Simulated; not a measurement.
**A computed series for Se: response to strain**

Consider Se (space group P3_121, No. 152; a = 4.5345 Å, c = 5.0415 Å; made of chains). Axes: x lies along a and z along c of the hexagonal cell.

Strains are applied to the cell and any free atomic positions relax; under biaxial strain the out-of-plane vector relaxes too; under stress the whole cell relaxes.

The values are results of PBE (plane waves to 420 eV, PAW, no spin-orbit coupling), not measurements.

| change | band gap | electron mass | volume per atom | gap character |
|---|---|---|---|---|
| base | 1.04 eV | 0.16 mₑ along c, 0.37 mₑ across (at H) | 29.92 Å³ | indirect, L → H |
| biaxial strain +3.40 %, plane normal [001], relaxed out of plane | 1.22 eV | 0.19 mₑ out of plane, 0.51 mₑ in plane (at H) | 31.77 Å³ | indirect, L → H |
| isotropic strain −1.55 % | 1.10 eV | 0.16 mₑ along c, 0.34 mₑ across (at H) | 28.55 Å³ | indirect, L → H |
| isotropic strain −0.33 % | 1.06 eV | 0.16 mₑ along c, 0.37 mₑ across (at H) | 29.63 Å³ | indirect, L → H |
| isotropic strain +2.86 % | 0.89 eV | ___ | 32.57 Å³ | indirect, L → H |
| isotropic strain +4.95 % | 0.76 eV | 0.16 mₑ along c, 0.50 mₑ across (at H) | 34.59 Å³ | indirect, L → H |
| uniaxial strain ε_zz = +1.90 % | 0.89 eV | 0.15 mₑ along z, 0.35 mₑ across (at H) | 30.49 Å³ | indirect, L → H |
| tensor shear ε_xy = −0.41 % | 1.28 eV | – | 29.92 Å³ | indirect, R₂ → k = (3/8, 3/8, 0.429) in the run's primitive reciprocal basis |
| uniaxial stress, 0.5 GPa tension along z | 0.93 eV | 0.15 mₑ along z, 0.33 mₑ across (at H) | 29.60 Å³ | indirect, L → H |
| tensor shear ε_yz = −0.76 % | 1.02 eV | 0.36 mₑ along x, 0.39 mₑ along y, 0.16 mₑ along z (off the base's special points) | 29.92 Å³ | indirect, L₂ → D |

Problem. What belongs in the blanks?

Solution. 
- isotropic strain +2.86 %, electron mass: 0.16 mₑ along c, 0.45 mₑ across (at H)

Masses are band curvatures over ±0.01 Å⁻¹ around the edge. Stability under load was not tested beyond the relaxation. No dispersion term is included, though the crystal is made of layers, chains or molecules, so its spacings can come out too wide. Labels are those of the standard path for the cell's own space group.

The program is a quantum-chemistry and plane-wave code.
